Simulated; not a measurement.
Step 1 of the relaxation of Er on the Ga site in zinc-blende GaP, charge 0: positions (Å) and forces (eV/Å). Calculation: PBE, PAW (plane waves to 420 eV). 2×2×2 shifted k-points, spin-polarised from a moment of 3 μB. The relaxation began from host sites, with small random moves. Other starts of this defect can end lower.

```
64
Lattice="11.0145 0.0000 0.0000 0.0000 0.0000 -11.0145 0.0000 11.0145 0.0000" Properties=species:S:1:pos:R:3:forces:R:3 pbc="T T T"
Er     0.0575     0.0144    -0.0093   -1.9128    0.2316    0.1004
Ga    -0.0001     2.8104    -2.7730   -0.0021   -0.6017    0.1386
Ga     2.7038     2.7701     0.0291    0.3683   -0.2384   -0.0801
Ga     2.7852    -0.0236    -2.7084   -0.2526    0.1488   -0.4919
P      1.3856     4.1316    -1.3755   -0.1412    0.1653   -0.0028
P      1.3768     1.3691    -4.1352    0.1567    0.0664    0.2405
P      4.1254     1.3698    -1.3793    0.0047    0.2688    0.3630
P      4.1335     4.1388    -4.1318    0.0008   -0.0378   -0.0427
Ga    -0.0061     5.5020     0.0041    0.0269   -0.0086   -0.0373
Ga     0.0382     8.3043    -2.7376   -0.2953   -0.3348   -0.2473
Ga     2.7808     8.2112    -0.0198   -0.3080    0.4615    0.2084
Ga     2.7610     5.5124    -2.7529   -0.0314    0.0413   -0.0494
P      1.3434     9.6825    -1.3549    3.0186   -3.0569   -2.4973
P      1.3776     6.8897    -4.1374   -0.0195   -0.0272    0.0861
P      4.1368     6.8852    -1.3706    0.1332   -0.1890   -0.2580
P      4.1242     9.6315    -4.1286    0.1167    0.0312   -0.0296
Ga    -0.0073     0.0016    -5.5022    0.0203    0.0154   -0.0394
Ga     0.0236     2.6989    -8.2681   -0.3561    0.6543    0.3322
Ga     2.7589     2.7582    -5.5130   -0.1391   -0.0100    0.1481
Ga     2.7459     0.0501    -8.2288    0.1026   -0.5256   -0.2411
P      1.3717     4.1234    -6.8819    0.0494    0.0327   -0.1157
P      1.3273     1.3490    -9.6185    2.7903    2.4405    2.3513
P      4.1219     1.3783    -6.8819    0.2881    0.1617    0.0878
P      4.1219     4.1311    -9.6349    0.0756   -0.0121   -0.0306
Ga    -0.0041     5.5001    -5.5108    0.0861    0.0428    0.0292
Ga    -0.0156     8.2335    -8.2099    0.1002    0.3982   -0.5196
Ga     2.7521     8.2652    -5.5150    0.0567   -0.0790    0.0557
Ga     2.7584     5.5144    -8.2635   -0.1406   -0.1103    0.0588
P      1.3802     9.6342    -6.8765   -0.0729    0.1333   -0.0603
P      1.3692     6.8793    -9.6375   -0.0153    0.0898    0.0380
P      4.1331     6.8825    -6.8925   -0.0294    0.0247    0.1226
P      4.1349     9.6343    -9.6447   -0.2587    0.0974    0.1939
Ga     5.5080    -0.0057     0.0069   -0.0021    0.0226   -0.0850
Ga     5.4988     2.7563    -2.7550    0.0680    0.0518    0.0553
Ga     8.2388     2.7096     0.0342    0.3265    0.4797   -0.5045
Ga     8.2257     0.0468    -2.7668    0.0524   -0.5608   -0.0461
P      6.8897     4.1371    -1.3791   -0.0535   -0.1301    0.1548
P      6.8888     1.3844    -4.1295   -0.3956    0.0794   -0.2725
P      9.6000     1.3420    -1.4079   -1.2971    1.9603   -1.3027
P      9.6448     4.1352    -4.1276   -0.2518    0.1723   -0.1941
Ga     5.5105     5.5149     0.0034    0.0770   -0.1041    0.0201
Ga     5.5113     8.2672    -2.7486   -0.0166    0.0407   -0.0021
Ga     8.3183     8.2646     0.0170   -0.4934   -0.0733   -0.0905
Ga     8.2639     5.5153    -2.7563    0.0006   -0.0611    0.0512
P      6.8793     9.6336    -1.3704    0.2217    0.0213   -0.0182
P      6.8849     6.8880    -4.1224   -0.0143   -0.0258   -0.0807
P      9.6446     6.8783    -1.3770    0.1990    0.1750   -0.0996
P      9.6370     9.6449    -4.1358   -0.1216    0.0290    0.1978
Ga     5.5062    -0.0005    -5.5162   -0.0190    0.0183    0.1621
Ga     5.5137     2.7579    -8.2562   -0.0981   -0.0783   -0.1124
Ga     8.2613     2.7447    -5.5066    0.0475    0.1209   -0.0081
Ga     8.2257    -0.0465    -8.2750    0.0333    0.4533    0.3653
P      6.8851     4.1296    -6.8930    0.0209    0.0031    0.2136
P      6.8917     1.3794    -9.6418   -0.3903   -0.2391    0.3107
P      9.6309     1.3809    -6.8798   -0.1191   -0.2974   -0.1784
P      9.6462     4.1301    -9.6346   -0.0496   -0.2845    0.0603
Ga     5.5129     5.5139    -5.5095   -0.0066   -0.0239    0.0018
Ga     5.5037     8.2534    -8.2575    0.0535    0.1027   -0.0786
Ga     8.2640     8.2577    -5.4995    0.0505    0.0640   -0.0222
Ga     8.2566     5.5007    -8.2565    0.0859    0.0549   -0.1358
P      6.8779     9.6374    -6.8775   -0.1199   -0.1555    0.0869
P      6.8900     6.8904    -9.6350    0.0430   -0.0314   -0.0535
P      9.6462     6.8831    -6.8868   -0.3178   -0.2365    0.2576
P      9.5968     9.6810    -9.6305   -0.9332   -1.8218    1.5358
```

The cell's energy here lies 2.11 eV above the relaxed end, reached after 7 steps.
